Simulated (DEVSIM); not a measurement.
Structure: Pd/ZrO2/n-Ge capacitor, at 250 K.

| layer (left to right) | material | thickness (nm) | Nd (cm⁻³) |
|---|---|---|---|
| 1 | ZrO2 | 7.50 | - |
| 2 | Ge | 2800 | 4.4e16 |

Metal gate on the left, work function 5.2 eV. Fixed charge at the semiconductor interface 1e12 cm⁻² (in units of +e); no interface traps.

This is a model device: material constants are rounded textbook-type values typed into the input, and sizes, dopings and lifetimes were drawn at random. Values at 300 K; Nc and Nv go as T^1.5, mobilities as T to minus their exponent, the gap by Varshni's rule with the affinity fixed.

```tsv
parameter	ZrO2	Ge
gap (eV)	5.7	0.664
affinity (eV)	2.6	4
permittivity	25	16
Nc (cm⁻³)	-	1.04e19
Nv (cm⁻³)	-	6e18
Varshni α (eV/K)	-	0.000477
Varshni β (K)	-	235
```

DEVSIM, 1D Poisson equation in equilibrium, Boltzmann statistics, complete ionisation; no quantum confinement or tunnelling. Metal contacts follow the ideal Schottky-Mott rule: no Fermi-level pinning, no interface dipoles.

The substrate doping was swept, all else fixed.

| substrate doping (cm^-3) | flat-band voltage (V) | minimum of the low-frequency capacitance (μF/cm²) | threshold voltage (band bending 2φF) (V) |
|---|---|---|---|
| 2.2e15 | 0.97 | 0.0326 | 0.62 |
| 4.4e15 | 0.98 | 0.0442 | 0.60 |
| 8.8e15 | 1.00 | 0.0578 | 0.58 |
| 2.2e16 | 1.02 | [?] | [?] |
| 4.4e16 | 1.03 | 0.115 | 0.53 |
| 8.8e16 | 1.05 | 0.155 | 0.50 |

Q: What belongs in the gaps?

A: 
- 2.2e16, minimum of the low-frequency capacitance (μF/cm²): 0.0860
- 2.2e16, threshold voltage (band bending 2φF) (V): 0.56
